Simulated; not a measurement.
**MgS, point defects**

Start from a 24-atom supercell of MgS in the rock salt structure (space group Fm-3m, No. 225; a = 5.1820 Å) at its relaxed geometry.

One neutral defect a cell, atoms relaxed at fixed cell.

Computed with an electronic-structure code, PBEsol, PAW, cutoff 420 eV, scalar-relativistic without spin-orbit coupling.

```tsv
variant	gap of the supercell	largest displacement of a host atom from its site in the perfect cell	pressure
perfect supercell	2.73 eV	–	0.0 GPa
Si on a S site	zero	0.07 Å	1.5 GPa
Li interstitial (started 2.24 Å from the nearest host atom)	zero	?	?
Mg vacancy, symmetric start	zero	0.05 Å	-0.7 GPa
S vacancy	1.12 eV	0.06 Å	-1.0 GPa
Mg interstitial (started 1.83 Å from the nearest host atom), symmetric start	zero	0.68 Å	7.2 GPa
```

Question: Complete the table.

Answer: 
- Li interstitial (started 2.24 Å from the nearest host atom), largest displacement of a host atom from its site in the perfect cell: 0.26 Å
- Li interstitial (started 2.24 Å from the nearest host atom), pressure: 3.0 GPa

The magnetic state is the one reached from the starting moments; the real material's order can differ, and small cells can't hold many antiferromagnetic ones. The cell is small, so the values are those of an ordered compound at a high defect concentration; dilute-limit values will differ. The mesh was chosen for an insulator and is coarse for the gapless case. Defects with a symmetric start kept the site's symmetry and may sit on a saddle; the others started slightly shaken. Starting moments died away, wholly or in part, for Li interstitial (started 2.24 Å from the nearest host atom), Mg vacancy, S vacancy and Mg interstitial (started 1.83 Å from the nearest host atom); another magnetic solution may exist.
